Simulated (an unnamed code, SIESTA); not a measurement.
A SIESTA input for a self-consistent single point of HfIN (R-3m, 6 atoms in the cell) (DFT, GGA PBEsol, numerical atomic orbitals TZP, PseudoDojo PBEsol standard norm-conserving potentials (rewritten from UPF to PSML)):

```
# files in the folder: Hf.psml I.psml N.psml (PseudoDojo PBEsol standard)
SystemName  HfIN
SystemLabel hfin

NumberOfAtoms                6
NumberOfSpecies              3
%block ChemicalSpeciesLabel
  1 72 Hf
  2 53 I
  3 7 N
%endblock ChemicalSpeciesLabel
LatticeConstant              1.0 Ang
%block LatticeVectors
     1.809452000    1.044688000   10.563077000
    -1.809452000    1.044688000   10.563077000
     0.000000000   -2.089376000   10.563077000
%endblock LatticeVectors
AtomicCoordinatesFormat      Ang
%block AtomicCoordinatesAndAtomicSpecies
    -0.000000000    0.000000000   25.174241999  1
     0.000000000   -0.000000000    6.514989001  1
    -0.000000000   -0.000000000   12.455357177  2
    -0.000000000    0.000000000   19.233873823  2
    -0.000000000    0.000000000    4.434686054  3
     0.000000000    0.000000000   27.254544946  3
%endblock AtomicCoordinatesAndAtomicSpecies

XC.functional                GGA
XC.authors                   PBEsol
PAO.BasisSize                TZP
PAO.EnergyShift              0.01 Ry
MeshCutoff                   350 Ry
%block kgrid.MonkhorstPack
    5   0   0  0.0
    0   5   0  0.0
    0   0   5  0.0
%endblock kgrid.MonkhorstPack
OccupationFunction           FD
ElectronicTemperature        0.02 eV

MaxSCFIterations             150
SCF.Mixer.Method             Pulay
SCF.Mixer.Weight             0.1
SCF.Mixer.History            8
SCF.DM.Tolerance             1.0E-05
Diag.ParallelOverK           true
WriteForces                  true
Charge.Mulliken              end
```

**Question.** Translate this input to the unnamed code.

**Answer.** One input that does it (others would too):

Unnamed-code input:
```yaml
crystal:
  lattice:
    - [1.809452, 1.044688, 10.563077]
    - [-1.809452, 1.044688, 10.563077]
    - [0.000000, -2.089376, 10.563077]
  atoms:
    - { symbol: Hf, position: [0.794410, 0.794410, 0.794410] }
    - { symbol: Hf, position: [0.205590, 0.205590, 0.205590] }
    - { symbol: I, position: [0.393047, 0.393047, 0.393047] }
    - { symbol: I, position: [0.606953, 0.606953, 0.606953] }
    - { symbol: N, position: [0.139943, 0.139943, 0.139943] }
    - { symbol: N, position: [0.860057, 0.860057, 0.860057] }
basis:
  ecutwfc: 30.9 Ry
kpoints:
  mp_grid:
    grid: [5, 5, 5]
hamiltonian:
  xc: pbesol
  pseudopotentials:
    paw: { folder: ./paw }
    kind: paw
scf:
  occupations:
    method: fermi_dirac
    width: 0.0015 Ry
output:
  forces: true
  eigenvalues: true
  stress: true
```

Basis settings and potentials, where a program has them, do not carry over. This input uses DFT, PBEsol, plane waves, PAW files made with PBE. The width in Ry is rounded to four decimals.

The starting cell comes from a database of computed structures (which also holds hypothetical and non-ambient phases and stackings), without a prior relaxation at this level. For this run, on top of that: lattice scaled by 0.98.
